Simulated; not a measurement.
Here is the system:

```yaml
crystal:
  lattice:
    - [-0.06668, 2.78901, 2.78901]
    - [2.78901, -0.06668, 2.78901]
    - [2.78901, 2.78901, -0.06668]
  atoms:
    - { symbol: Al, position: [0.99801, 0.99801, 0.99801] }
    - { symbol: As, position: [0.25199, 0.25199, 0.25199] }
```

Calculation: PBE with spin-orbit coupling, rigid bands (plane waves, PAW). Condition of this run: uniaxial stress along [111] of 3.6 GPa (compression positive) (the target of the relaxation). Geometry: cell and atoms relaxed with PBEsol, then loaded as said.

What conductivity effective mass do dilute holes have at 300 K, taken from the conductivity averaged over directions?

0.35 mₑ.

What conductivity effective mass do dilute electrons have at 300 K, averaged in the same way?

0.33 mₑ.

And the band gap?

1.15 eV at this level; semilocal functionals usually fall short of the measured gap.

Rigid bands, one relaxation time for all states, no polarons. Under this stress the masses along [111] and across it differ, strongly so for holes. Geometry: cell and atoms relaxed with PBEsol.
